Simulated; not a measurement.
Take FeHO₂ (space group Pnma, No. 62; ferromagnetic) as the base.

```xyz
16
Lattice="9.4746 0.0000 0.0000 0.0000 2.7878 0.0000 0.0000 0.0000 4.3220" Properties=species:S:1:pos:R:3 pbc="T T T"
Fe     6.0596     0.6970     0.1911
Fe     3.4150     2.0909     4.1308
Fe     8.1523     2.0909     2.3521
Fe     1.3223     0.6970     1.9699
H      8.5379     0.6970     0.3137
H      0.9367     2.0909     4.0083
H      5.6740     2.0909     2.4746
H      3.8006     0.6970     1.8473
O      8.9476     0.6970     1.2733
O      0.5270     2.0909     3.0487
O      5.2643     2.0909     3.4343
O      4.2103     0.6970     0.8877
O      1.8646     2.0909     0.8364
O      7.6100     0.6970     3.4855
O      2.8727     0.6970     2.9974
O      6.6019     2.0909     1.3245
```

Cartesian axes are those of the cell as printed.

All numbers come from an electronic-structure code, PBEsol, PAW, cutoff 420 eV, spin-orbit coupling left out.

Now apply this change: the cell is scaled by 0.9703 in all directions; the atoms relax in the strained cell.

Question: Predict the stress tensor and what it implies for the stiffness.

Answer: Stress of the strained cell less that of the base (GPa, compression positive):
```
   22.3     0.0     0.0
    0.0    18.2     0.0
    0.0     0.0    19.2
```

Then B = −ΔP/(ΔV/V₀) with ΔV/V₀ = -0.0865 gives secant stiffness values (nonlinear terms included at this strain): B (at held cell shape, above the free-shape value) ≈ 230 GPa.

As a check, the harmonic strain energy −½ V₀ Δσ:ε is 39 meV/atom; the computed energy rise is 35 meV/atom.

No phonon test of stability was made. No Hubbard U is applied and the magnetic state is the run's own (FeHO2 ferromagnetic); small cells can't hold the antiferromagnetic order that many such compounds have, so gaps and moments can be off.
